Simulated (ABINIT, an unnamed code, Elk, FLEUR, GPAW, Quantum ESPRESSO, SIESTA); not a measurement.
**ZrN (Fm-3m, 2 atoms in the cell) computed with different codes at matched settings**

Self-consistent single point, at a second geometry (lattice scaled by 0.98). First geometry:

```
ZrN
1.0
    0.00000     2.29427     2.29427
    2.29427     0.00000     2.29427
    2.29427     2.29427     0.00000
Zr N
1 1
Cartesian
  2.29427   2.29427   2.29427
  0.00000   0.00000   0.00000
```

Shared settings, as the unnamed code writes them: kpoints.mp_grid.grid = 10 10 10; scf.occupations.method = fermi_dirac; scf.occupations.width = 0.136 eV. Potentials and cutoffs stand in the table.

```
code                                                                                                                                 model  ΔF from the first geometry (meV/atom)           cutoff
----------------  ------------------------------------------------------------------------------------------------------------------------  -------------------------------------  ---------------
unnamed                                                                                                LDA (PW92), PAW files made with PBE                                  -12.8          default
GPAW                                                                         LDA (Perdew-Wang 92), GPAW PAW datasets LDA (gpaw-data 1.0.1)                                  -23.1           950 eV
Elk                                  LDA (PW92), all-electron FP-LAPW, Elk's shipped species files, APW+lo basis with extra local orbitals                                  -14.7       rgkmax 7.5
FLEUR                                                         LDA (Perdew-Zunger), all-electron FLAPW (FLEUR), scalar-relativistic valence                                  -12.6  Kmax 4.1 1/bohr
Quantum ESPRESSO                                                                  LDA (PZ), PSlibrary PAW (LDA, semicore) pseudopotentials                                   -9.2            55 Ry
ABINIT                                                                                                  LDA (PW92), PAW (JTH v2.0 LDA PAW)                                  -14.0            52 Ry
SIESTA            LDA PW92, numerical atomic orbitals DZP, PseudoDojo LDA standard norm-conserving potentials (rewritten from UPF to PSML)                                    5.6      grid 350 Ry
```

The spread over the programs that give each value: ΔF from the first geometry within 28.7 meV/atom.

SIESTA uses small atom-centred bases, whose incompleteness enters pressures, forces and empty levels differently from a plane-wave cutoff. Elk and FLEUR treat all electrons, but the usual bases taken here (sphere radii, linearisation, local orbitals, empty states) were not tested for convergence, so the values are no reference for the others. The same LDA comes in different parametrisations, which differ slightly. In the pressure, SIESTA (by 5.27) lies more than 1 GPa from the median of the plane-wave programs.

The starting cell comes from a database of computed structures (which also holds hypothetical and non-ambient phases and stackings), without a prior relaxation at this level. For this run, on top of that: lattice scaled by 0.98.

Keys are those of the unnamed code.
